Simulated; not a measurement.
The parent structure is ZnF₂ in the rutile structure (space group P4_2/mnm, No. 136; a = 4.7173 Å, c = 3.1285 Å). Axes: x, y, z lie along a, b, c of the conventional cell.

Computed with PBEsol, spin-orbit coupling left out.

Now apply this change: every lattice vector is shortened by 2.40 %; the atoms relax in the strained cell.

Q: Predict the stress tensor and what it implies for the stiffness.

A: Stress of the strained cell less that of the base (GPa, compression positive):
```
   9.28    0.00    0.00
   0.00    9.28    0.00
   0.00    0.00   10.88
```

Then B = −ΔP/(ΔV/V₀) with ΔV/V₀ = -0.0703 gives secant stiffness values (nonlinear terms included at this strain): B (at held cell shape, above the free-shape value) ≈ 140 GPa.

As a check, the harmonic strain energy −½ V₀ Δσ:ε is 26 meV/atom; the computed energy rise is 23 meV/atom.

Whether these cells are dynamically stable was not tested.
